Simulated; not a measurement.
**InHO2: response to strain**

Take InHO2 (space group Pmn2_1, No. 31) as the base.

```yaml
crystal:
  lattice:
    - [3.29180, 0.00000, 0.00000]
    - [0.00000, 4.56342, 0.00000]
    - [0.00000, 0.00000, 5.29418]
  atoms:
    - { symbol: In, position: [0.00000, 0.73217, 0.99958] }
    - { symbol: In, position: [0.50000, 0.26783, 0.49958] }
    - { symbol: H, position: [0.00000, 0.79056, 0.48331] }
    - { symbol: H, position: [0.50000, 0.20944, 0.98331] }
    - { symbol: O, position: [0.00000, 0.52650, 0.63432] }
    - { symbol: O, position: [0.50000, 0.47350, 0.13432] }
    - { symbol: O, position: [0.00000, 0.97963, 0.36479] }
    - { symbol: O, position: [0.50000, 0.02037, 0.86479] }
```

Cartesian axes are those of the cell as printed.

Strains are applied to the cell and any free atomic positions relax; under biaxial strain the out-of-plane vector relaxes too.

Levels (PAW): PBEsol (420 eV, scalar-relativistic without spin-orbit coupling); r2SCAN (500 eV, scalar-relativistic without spin-orbit coupling); HSE06 (420 eV, without spin-orbit coupling).

Band gaps by level, all at the geometries relaxed with PBEsol:

| case | PBEsol | r2SCAN | HSE06 |
|---|---|---|---|
| base | 1.99 eV | 2.64 eV | 3.62 eV |
| biaxial strain −4.98 %, plane normal [001], relaxed out of plane | 2.06 eV | 2.73 eV | 3.75 eV |
| isotropic strain +0.47 % | 1.89 eV | 2.54 eV | 3.51 eV |
| isotropic strain +0.84 % | 1.82 eV | 2.46 eV | 3.43 eV |
| tensor shear ε_yz = +1.04 % | 1.96 eV | 2.63 eV | 3.61 eV |

Single points use the geometry relaxed with PBEsol. No phonon test of stability was made.
